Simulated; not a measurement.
Consider a 20-atom cell of (Mo,Ti) started in the body-centred cubic structure, site fractions Mo 0.900, Ti 0.100, short-range order +0.03 among the nearest mixed sites of the first mixed sublattice (0 is random, a negative value favours unlike neighbours), space group P-1 at the end. Its start:

```xyz
20
Lattice="6.3357 -0.0006 -3.1671 3.1692 -6.3369 0.0015 -3.1691 0.0015 -6.3368" Properties=species:S:1:pos:R:3 pbc="T T T"
Mo     4.7558    -4.7545    -7.9294
Mo    -0.0036    -3.1768    -6.3396
Mo     1.5842    -1.5820    -7.9245
Mo     1.5828    -4.7524    -4.7468
Mo     3.1667    -3.1665    -6.3402
Mo     4.7560    -4.7499    -4.7486
Mo    -1.5878    -1.5806    -4.7540
Mo    -0.0048    -0.0014    -6.3383
Mo     0.0033    -3.1701    -3.1658
Mo     1.5845    -1.5848    -4.7467
Mo     3.1684     0.0011    -6.3401
Ti     1.5549    -4.7230    -1.6134
Mo     3.1670    -3.1693    -3.1624
Mo     4.7548    -1.5745    -4.7474
Mo     4.7414    -4.7561    -1.5814
Mo     6.3380    -3.1660    -3.1653
Mo    -0.0046     0.0032    -3.1575
Mo     1.5823    -1.5868    -1.5849
Mo     3.1790     0.0033    -3.1688
Ti     0.0297    -0.0293     0.0304
```

The mixing enthalpy is taken against the end members in the body-centred cubic type (which need not be the stable form of Ti), relaxed in the same cell and mesh.

The numbers are results of PBE (plane waves to 420 eV, PAW), not measurements. Scalar-relativistic, without spin–orbit coupling; the runs are not spin-polarised. Its k-point mesh 5×5×5, Fermi–Dirac width 0.05 eV.

```json
[
 {"end member": "Mo", "weight": "0.900", "volume per atom (Å³)": "15.79"},
 {"end member": "Ti", "weight": "0.100", "volume per atom (Å³)": "17.26"}
]
```

Problem. Predict the alloy's volume, bond lengths and mixing enthalpy.

Solution. 
```
Quantity                                                                                           Result
----------------------------------------------------------  ---------------------------------------------
volume per atom                                                                                  15.78 Å³
Mo–Mo bonds (within 1.22 times the sum of covalent radii)   2.916 Å on average, from 2.704 to 3.185 (113)
Mo–Ti bonds (within 1.22 times the sum of covalent radii)    2.931 Å on average, from 2.736 to 3.171 (26)
Ti–Ti bonds (within 1.22 times the sum of covalent radii)     2.781 Å on average, from 2.781 to 2.781 (1)
mixing enthalpy per site of the mixed sublattice                                                  -79 meV
departure of the mean lattice parameter from Vegard's line                                         -0.3 %
```
